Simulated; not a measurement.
**Effect of isotropic strain −1.23 % on CsPbCl3**

Start from CsPbCl3 in the cubic perovskite structure (space group Pm-3m, No. 221; a = 5.619 Å).

One thing is altered: every lattice vector is shortened by 1.23 %, atoms relaxed at fixed cell.

Computed with DFT with PBEsol, PAW potentials and a 420 eV plane-wave cutoff, without spin-orbit coupling, earlier PAW set. Settings: 6×6×6 k-points, 0.05 eV Fermi–Dirac smearing.

The volume per atom shrinks by 1.293 Å³ to 34.18 Å³ and the space group is still Pm-3m (No. 221). The shortest interatomic distance shrinks by 0.0346 Å (2.809 Å → 2.775 Å) and the energy rises by 4.0 meV/atom. The pressure goes from zero to 1.01 GPa and the band gap decreases by 0.17 eV (1.84 eV → 1.67 eV). The gap character stays direct at R and the mean gap deformation potential ΔEg/Δln V comes out as +4.7 eV. The width of the top valence band grows by 0.29 eV, from 2.47 eV to 2.76 eV and the electron mass (degenerate bands, along [100]) goes from 0.10, 0.83, 0.83 mₑ (at R) to 0.098, 0.78, 0.78 mₑ (at R). The hole mass (principal values) goes from 0.18 mₑ (at R) to 0.16 mₑ (at R) and the valley order (the lowest conduction-band minima on the path, energy above the VBM, named in the base's zone) goes from R along ⟨111⟩ 1.84 eV; Γ 3.25 eV to R along ⟨111⟩ 1.67 eV; Γ 3.04 eV.

Final structure:

```
CELL_PARAMETERS angstrom
      5.54965     0.00000     0.00000
      0.00000     5.54965     0.00000
      0.00000     0.00000     5.54965
ATOMIC_POSITIONS crystal
  Cs 0.00000 0.00000 0.00000
  Pb 0.50000 0.50000 0.50000
  Cl 0.00000 0.50000 0.50000
  Cl 0.50000 0.50000 0.00000
  Cl 0.50000 0.00000 0.50000
```

Cost of the whole job for the changed cell (relaxation, final SCF and bands): very roughly 70 core-seconds.

With Pb present, leaving out spin-orbit coupling can change the band edges. Masses are band curvatures over ±0.01 Å⁻¹ around the edge. One number stands for values within 4 % of each other. Whether these cells are dynamically stable was not tested. Many cubic perovskites are stable only at high temperature; tilts and polar distortions were not tested. This is not the structure that CsPbCl3 has at room temperature and ambient pressure.
